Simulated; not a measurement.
Consider interstitial Li in theta Al2O3, charge state +1. All values below come from PBE, PAW (plane waves to 420 eV).

120-site cell at the relaxed PBE lattice, the Γ point alone, smearing 0.01 eV, spin-restricted, no finite-size correction. Static, classical nuclei. The host's phase is taken as given; its stability against other phases was not computed. The charge state is imposed; whether it is stable for some Fermi level was not computed. Sites that were not tried may lie lower. The start lies 0.55 eV above the lowest site run (PBE).

Barriers: single points on a 2×2×2 k-point mesh shifted by half a step at the bands' geometries.

Relaxed starting cell (atoms counted from 1):

```yaml
crystal:
  lattice:
    - [11.93380, 0.00000, 0.00000]
    - [0.00000, 8.82269, 0.00000]
    - [-2.74920, 0.00000, 11.00407]
  atoms:
    - { symbol: Al, position: [0.08728, 0.99864, 0.39919] }
    - { symbol: Al, position: [0.09215, 0.99893, 0.89934] }
    - { symbol: Al, position: [0.08725, 0.33369, 0.39917] }
    - { symbol: Al, position: [0.09212, 0.33337, 0.89934] }
    - { symbol: Al, position: [0.08979, 0.66620, 0.39838] }
    - { symbol: Al, position: [0.09000, 0.66615, 0.89785] }
    - { symbol: Al, position: [0.38680, 0.16601, 0.11130] }
    - { symbol: Al, position: [0.41216, 0.16617, 0.60509] }
    - { symbol: Al, position: [0.40921, 0.49800, 0.10260] }
    - { symbol: Al, position: [0.41157, 0.49941, 0.60258] }
    - { symbol: Al, position: [0.40926, 0.83419, 0.10258] }
    - { symbol: Al, position: [0.41159, 0.83291, 0.60258] }
    - { symbol: Al, position: [0.15129, 0.16617, 0.16295] }
    - { symbol: Al, position: [0.15764, 0.16617, 0.65836] }
    - { symbol: Al, position: [0.15710, 0.49970, 0.15920] }
    - { symbol: Al, position: [0.15820, 0.50015, 0.65836] }
    - { symbol: Al, position: [0.15711, 0.83263, 0.15921] }
    - { symbol: Al, position: [0.15822, 0.83226, 0.65840] }
    - { symbol: Al, position: [0.33883, 0.99860, 0.34672] }
    - { symbol: Al, position: [0.34180, 0.99885, 0.83906] }
    - { symbol: Al, position: [0.33882, 0.33371, 0.34672] }
    - { symbol: Al, position: [0.34173, 0.33350, 0.83904] }
    - { symbol: Al, position: [0.34109, 0.66616, 0.34140] }
    - { symbol: Al, position: [0.34352, 0.66616, 0.84180] }
    - { symbol: O, position: [0.16223, 0.00198, 0.05677] }
    - { symbol: O, position: [0.15942, 0.99934, 0.55522] }
    - { symbol: O, position: [0.16217, 0.33036, 0.05677] }
    - { symbol: O, position: [0.15938, 0.33303, 0.55520] }
    - { symbol: O, position: [0.16030, 0.66616, 0.05458] }
    - { symbol: O, position: [0.16154, 0.66621, 0.55487] }
    - { symbol: O, position: [0.33845, 0.16614, 0.45039] }
    - { symbol: O, position: [0.33893, 0.16619, 0.94787] }
    - { symbol: O, position: [0.33929, 0.50051, 0.44690] }
    - { symbol: O, position: [0.34355, 0.49790, 0.94479] }
    - { symbol: O, position: [0.33930, 0.83181, 0.44688] }
    - { symbol: O, position: [0.34358, 0.83442, 0.94479] }
    - { symbol: O, position: [0.17026, 0.99733, 0.28548] }
    - { symbol: O, position: [0.17474, 0.99906, 0.78453] }
    - { symbol: O, position: [0.17024, 0.33496, 0.28548] }
    - { symbol: O, position: [0.17471, 0.33324, 0.78452] }
    - { symbol: O, position: [0.17287, 0.66618, 0.28368] }
    - { symbol: O, position: [0.17543, 0.66617, 0.78476] }
    - { symbol: O, position: [0.31769, 0.16618, 0.22748] }
    - { symbol: O, position: [0.32751, 0.16617, 0.71851] }
    - { symbol: O, position: [0.32537, 0.49813, 0.21666] }
    - { symbol: O, position: [0.32839, 0.49791, 0.71688] }
    - { symbol: O, position: [0.32540, 0.83418, 0.21665] }
    - { symbol: O, position: [0.32842, 0.83442, 0.71689] }
    - { symbol: O, position: [0.48761, 0.00981, 0.12478] }
    - { symbol: O, position: [0.49713, 0.99954, 0.62963] }
    - { symbol: O, position: [0.48756, 0.32241, 0.12481] }
    - { symbol: O, position: [0.49713, 0.33280, 0.62964] }
    - { symbol: O, position: [0.49305, 0.66610, 0.12919] }
    - { symbol: O, position: [0.49587, 0.66615, 0.62855] }
    - { symbol: O, position: [0.00365, 0.16615, 0.37090] }
    - { symbol: O, position: [0.00788, 0.16615, 0.87193] }
    - { symbol: O, position: [0.00342, 0.50089, 0.37116] }
    - { symbol: O, position: [0.00567, 0.49872, 0.87225] }
    - { symbol: O, position: [0.00342, 0.83148, 0.37116] }
    - { symbol: O, position: [0.00566, 0.83360, 0.87226] }
    - { symbol: Al, position: [0.58702, 0.16616, 0.39414] }
    - { symbol: Al, position: [0.61243, 0.16608, 0.88791] }
    - { symbol: Al, position: [0.58762, 0.49941, 0.39663] }
    - { symbol: Al, position: [0.59000, 0.49803, 0.89661] }
    - { symbol: Al, position: [0.58760, 0.83291, 0.39662] }
    - { symbol: Al, position: [0.58996, 0.83424, 0.89661] }
    - { symbol: Al, position: [0.90708, 0.99890, 0.09987] }
    - { symbol: Al, position: [0.91194, 0.99866, 0.60002] }
    - { symbol: Al, position: [0.90709, 0.33338, 0.09985] }
    - { symbol: Al, position: [0.91196, 0.33368, 0.60003] }
    - { symbol: Al, position: [0.90920, 0.66615, 0.10135] }
    - { symbol: Al, position: [0.90942, 0.66619, 0.60081] }
    - { symbol: Al, position: [0.65742, 0.99887, 0.16013] }
    - { symbol: Al, position: [0.66036, 0.99863, 0.65249] }
    - { symbol: Al, position: [0.65748, 0.33350, 0.16018] }
    - { symbol: Al, position: [0.66038, 0.33372, 0.65250] }
    - { symbol: Al, position: [0.65568, 0.66616, 0.15736] }
    - { symbol: Al, position: [0.65812, 0.66618, 0.65778] }
    - { symbol: Al, position: [0.84158, 0.16616, 0.34084] }
    - { symbol: Al, position: [0.84793, 0.16616, 0.83626] }
    - { symbol: Al, position: [0.84100, 0.50011, 0.34084] }
    - { symbol: Al, position: [0.84211, 0.49968, 0.83998] }
    - { symbol: Al, position: [0.84099, 0.83225, 0.34083] }
    - { symbol: Al, position: [0.84210, 0.83264, 0.84000] }
    - { symbol: O, position: [0.66027, 0.16619, 0.05134] }
    - { symbol: O, position: [0.66076, 0.16616, 0.54882] }
    - { symbol: O, position: [0.65564, 0.49789, 0.05440] }
    - { symbol: O, position: [0.65993, 0.50052, 0.55231] }
    - { symbol: O, position: [0.65560, 0.83443, 0.05439] }
    - { symbol: O, position: [0.65991, 0.83183, 0.55232] }
    - { symbol: O, position: [0.83981, 0.99934, 0.44399] }
    - { symbol: O, position: [0.83699, 0.00196, 0.94244] }
    - { symbol: O, position: [0.83985, 0.33301, 0.44400] }
    - { symbol: O, position: [0.83702, 0.33036, 0.94243] }
    - { symbol: O, position: [0.83768, 0.66617, 0.44434] }
    - { symbol: O, position: [0.83891, 0.66616, 0.94461] }
    - { symbol: O, position: [0.67169, 0.16617, 0.28070] }
    - { symbol: O, position: [0.68152, 0.16617, 0.77172] }
    - { symbol: O, position: [0.67082, 0.49788, 0.28234] }
    - { symbol: O, position: [0.67383, 0.49812, 0.78254] }
    - { symbol: O, position: [0.67080, 0.83443, 0.28231] }
    - { symbol: O, position: [0.67381, 0.83419, 0.78254] }
    - { symbol: O, position: [0.82448, 0.99907, 0.21467] }
    - { symbol: O, position: [0.82896, 0.99735, 0.71374] }
    - { symbol: O, position: [0.82450, 0.33324, 0.21468] }
    - { symbol: O, position: [0.82898, 0.33496, 0.71372] }
    - { symbol: O, position: [0.82377, 0.66617, 0.21443] }
    - { symbol: O, position: [0.82634, 0.66617, 0.71551] }
    - { symbol: O, position: [0.99135, 0.16613, 0.12728] }
    - { symbol: O, position: [0.99557, 0.16615, 0.62831] }
    - { symbol: O, position: [0.99354, 0.49873, 0.12695] }
    - { symbol: O, position: [0.99579, 0.50090, 0.62804] }
    - { symbol: O, position: [0.99354, 0.83359, 0.12694] }
    - { symbol: O, position: [0.99579, 0.83149, 0.62802] }
    - { symbol: O, position: [0.50205, 0.99952, 0.36956] }
    - { symbol: O, position: [0.51162, 0.00982, 0.87441] }
    - { symbol: O, position: [0.50205, 0.33279, 0.36956] }
    - { symbol: O, position: [0.51164, 0.32247, 0.87438] }
    - { symbol: O, position: [0.50334, 0.66616, 0.37070] }
    - { symbol: O, position: [0.50616, 0.66613, 0.87006] }
    - { symbol: Li, position: [0.49961, 0.16679, 0.99961] }
```
Cell charge +1.

End state 1 differs by these moves (Å; atoms that move under 0.08 Å are left out):

```
atom  element     Δx     Δy     Δz
----  -------  -----  -----  -----
7          Al   0.29  -0.01  -0.10
11         Al  -0.29  -0.01   0.10
13         Al   0.08   0.00  -0.04
17         Al  -0.08   0.00   0.04
43          O   0.12  -0.01  -0.12
47          O  -0.12  -0.01   0.12
49          O   0.00  -0.18   0.00
51          O   0.05   0.09   0.05
53          O  -0.05   0.09  -0.05
62         Al  -0.29  -0.01   0.10
66         Al   0.29  -0.01  -0.10
80         Al  -0.08   0.00   0.04
84         Al   0.08   0.00  -0.04
98          O  -0.12  -0.01   0.12
102         O   0.12  -0.01  -0.12
116         O   0.00  -0.18   0.00
118         O  -0.05   0.09  -0.05
120         O   0.05   0.09   0.05
121        Li   0.00  -2.95   0.00
```

Give the forward and backward barriers to end state 1 at the level PBE, PAW.

forward 0.082 eV, backward 0.082 eV; at the saddle point atom 121 has neighbours 2 O at 1.69, O at 2.19, O at 2.20 Å. The check of the saddle point's order was inconclusive, and it lies on a symmetry element of the cell, where a band can be held.
